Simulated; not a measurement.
Starting structure for the (10-10) surface of wurtzite GaN in its 1x1 cell (cut with top plane Ga + N, bottom plane Ga + N), outermost plane spacing 0.93 Å in the ideal cut.

```yaml
crystal:
  lattice:
    - [3.21848, 0.00000, 0.00000]
    - [0.00000, 5.24310, 0.00000]
    - [0.00000, 0.00000, 39.50000]
  atoms:
    - { symbol: Ga, position: [0.50000, 0.99963, 0.20598] }
    - { symbol: N, position: [0.50000, 0.37637, 0.20598] }
    - { symbol: Ga, position: [0.00000, 0.49963, 0.22950] }
    - { symbol: N, position: [0.00000, 0.87637, 0.22950] }
    - { symbol: Ga, position: [0.00000, 0.99963, 0.27655] }
    - { symbol: N, position: [0.00000, 0.37637, 0.27655] }
    - { symbol: Ga, position: [0.50000, 0.49963, 0.30007] }
    - { symbol: N, position: [0.50000, 0.87637, 0.30007] }
    - { symbol: Ga, position: [0.50000, 0.99963, 0.34711] }
    - { symbol: N, position: [0.50000, 0.37637, 0.34711] }
    - { symbol: Ga, position: [0.00000, 0.49963, 0.37063] }
    - { symbol: N, position: [0.00000, 0.87637, 0.37063] }
    - { symbol: Ga, position: [0.00000, 0.99963, 0.41768] }
    - { symbol: N, position: [0.00000, 0.37637, 0.41768] }
    - { symbol: Ga, position: [0.50000, 0.49963, 0.44120] }
    - { symbol: N, position: [0.50000, 0.87637, 0.44120] }
    - { symbol: Ga, position: [0.50000, 0.99963, 0.48824] }
    - { symbol: N, position: [0.50000, 0.37637, 0.48824] }
    - { symbol: Ga, position: [0.00000, 0.49963, 0.51176] }
    - { symbol: N, position: [0.00000, 0.87637, 0.51176] }
    - { symbol: Ga, position: [0.00000, 0.99963, 0.55880] }
    - { symbol: N, position: [0.00000, 0.37637, 0.55880] }
    - { symbol: Ga, position: [0.50000, 0.49963, 0.58232] }
    - { symbol: N, position: [0.50000, 0.87637, 0.58232] }
    - { symbol: Ga, position: [0.50000, 0.99963, 0.62937] }
    - { symbol: N, position: [0.50000, 0.37637, 0.62937] }
    - { symbol: Ga, position: [0.00000, 0.49963, 0.65289] }
    - { symbol: N, position: [0.00000, 0.87637, 0.65289] }
    - { symbol: Ga, position: [0.00000, 0.99963, 0.69993] }
    - { symbol: N, position: [0.00000, 0.37637, 0.69993] }
    - { symbol: Ga, position: [0.50000, 0.49963, 0.72345] }
    - { symbol: N, position: [0.50000, 0.87637, 0.72345] }
    - { symbol: Ga, position: [0.50000, 0.99963, 0.77050] }
    - { symbol: N, position: [0.50000, 0.37637, 0.77050] }
    - { symbol: Ga, position: [0.00000, 0.49963, 0.79402] }
    - { symbol: N, position: [0.00000, 0.87637, 0.79402] }
```

Calculation: PBE (plane waves to 420 eV, PAW).

Slab: 36 atoms, Ga18N18, 23.2 Å thick at the start; k 8x5x1, smearing 0.025 eV, dipole-corrected; all atoms relaxed; held to the start's symmetry, so lower structures may exist; no spin, no spin-orbit, no U.

Q: Which atoms move most when this structure relaxes, how far, and what energy is gained?

A: the energy falls by 1.06 eV. Moves over a fifth of the largest (Å, atoms counted from 1):

```
atom    Δx     Δy     Δz
----  ----  -----  -----
Ga1   0.00   0.16   0.28
Ga35  0.00   0.16  -0.28
Ga3   0.00  -0.03  -0.10
Ga33  0.00  -0.03   0.10
```

Path of the relaxation:

```csv
step,E − E_final (eV)
1,1.058
2,0.276
3,0.037
4,0.004
5,0.000
6,0.000
```
